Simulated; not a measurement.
Start of a relaxation of zinc blende AlP, (110) cell, strained to Ge (held in plane at the lattice of Ge) (the substrate's cell is 0.3 % off cubic on its mesh, so the two in-plane strains differ):

```
CELL_PARAMETERS angstrom
      4.07765     0.00000     0.00000
      0.00000     5.75065     0.00000
      0.00000     0.00000     3.77678
ATOMIC_POSITIONS crystal
  Al 0.00000 0.00000 0.00000
  P  0.50000 0.25000 0.00000
  Al 0.50000 0.50000 0.50000
  P  0.00000 0.75000 0.50000
```

These are PBE (plane waves to 420 eV, PAW) values and carry that method's errors. No spin–orbit coupling. Its k-point mesh 8×6×8, Fermi–Dirac width 0.01 eV.

Held fixed: cell quantities a, b, angles; free forces relaxed under 0.01 eV/Å.

What does it relax into, and how much energy is released?

The energy falls by 0.023 eV, and the end has space group Imm2, which the start had and the run cannot lower.

```
CELL_PARAMETERS angstrom
      4.07765     0.00000     0.00000
      0.00000     5.75065     0.00000
      0.00000     0.00000     3.80854
ATOMIC_POSITIONS crystal
  Al 0.00000 0.00363 0.00000
  P  0.50000 0.24637 0.00000
  Al 0.50000 0.50363 0.50000
  P  0.00000 0.74637 0.50000
```
